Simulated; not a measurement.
Start of a relaxation of Cd(Se,Te) alloy cell Cd4SeTe3 (zinc blende start), prepared with a machine-learned potential:

```
CELL_PARAMETERS angstrom
     -6.52367     6.52400     6.52403
      6.52365    -6.52391     6.52392
      6.52368     6.52392    -6.52393
ATOMIC_POSITIONS crystal
  Cd 0.98706 0.24901 0.73574
  Cd 0.99910 0.48554 0.49827
  Cd 0.00074 0.76313 0.26388
  Cd 0.24907 0.00087 0.73587
  Cd 0.99905 0.99910 0.99850
  Cd 0.23697 0.23654 0.50175
  Cd 0.24907 0.50095 0.24998
  Cd 0.50089 0.74926 0.75006
  Cd 0.25082 0.75073 0.00178
  Cd 0.49958 0.01325 0.51225
  Cd 0.50093 0.24909 0.25017
  Cd 0.74912 0.48694 0.74999
  Cd 0.51253 0.51257 0.01163
  Cd 0.75094 0.75101 0.48784
  Cd 0.76330 0.00104 0.26421
  Cd 0.75092 0.25081 0.98812
  Te 0.24611 0.49255 0.99221
  Te 0.24596 0.74964 0.74566
  Se 0.24955 0.00001 0.49612
  Te 0.50026 0.25034 0.99574
  Te 0.24964 0.24965 0.25767
  Te 0.49598 0.49191 0.74654
  Te 0.50385 0.75800 0.50006
  Te 0.75036 0.00399 0.00783
  Te 0.50788 0.00038 0.25835
  Se 0.74997 0.24625 0.74583
  Te 0.75394 0.50329 0.50369
  Te 0.99615 0.74616 0.00415
  Se 0.75472 0.75493 0.25074
  Te 0.99965 0.00382 0.74518
  Se 0.99969 0.24530 0.49999
  Te 0.99619 0.50393 0.25019
```

The numbers are results of PBE (plane waves to 420 eV, PAW), not measurements. Spin–orbit coupling is left out. Its k-point mesh 3×3×3, Fermi–Dirac width 0.01 eV.

Held fixed: nothing of the cell; free forces relaxed under 0.03 eV/Å.

Question: What does it relax into, and how much energy is released?

Answer: The energy falls by 0.042 eV, and the end has space group P1.

```
CELL_PARAMETERS angstrom
     -6.50560     6.51023     6.51189
      6.50591    -6.51221     6.51418
      6.50663     6.51324    -6.51387
ATOMIC_POSITIONS crystal
  Cd 0.98798 0.25009 0.73888
  Cd 0.99911 0.48364 0.49714
  Cd 0.00229 0.76163 0.26353
  Cd 0.24942 0.00084 0.73877
  Cd 0.99911 0.99795 0.99518
  Cd 0.23840 0.23974 0.50284
  Cd 0.24908 0.50079 0.24990
  Cd 0.50196 0.74812 0.74999
  Cd 0.25182 0.75286 0.00246
  Cd 0.49641 0.01133 0.51031
  Cd 0.49963 0.24818 0.24759
  Cd 0.74907 0.48913 0.74983
  Cd 0.51399 0.51505 0.01405
  Cd 0.74979 0.74869 0.48913
  Cd 0.76041 0.00068 0.26117
  Cd 0.75196 0.25090 0.98849
  Te 0.24836 0.49768 0.99604
  Te 0.24773 0.74803 0.74601
  Se 0.24811 0.00197 0.49979
  Te 0.50179 0.25202 0.99640
  Te 0.24827 0.24834 0.25392
  Te 0.49804 0.49451 0.75000
  Te 0.50195 0.75562 0.50005
  Te 0.75156 0.00227 0.00391
  Te 0.50540 0.00166 0.25717
  Se 0.74773 0.24764 0.74569
  Te 0.75218 0.49877 0.50039
  Te 0.99790 0.74788 0.00354
  Se 0.75619 0.75603 0.25403
  Te 0.99846 0.00200 0.74338
  Se 0.99817 0.24420 0.50026
  Te 0.99772 0.50176 0.25018
```
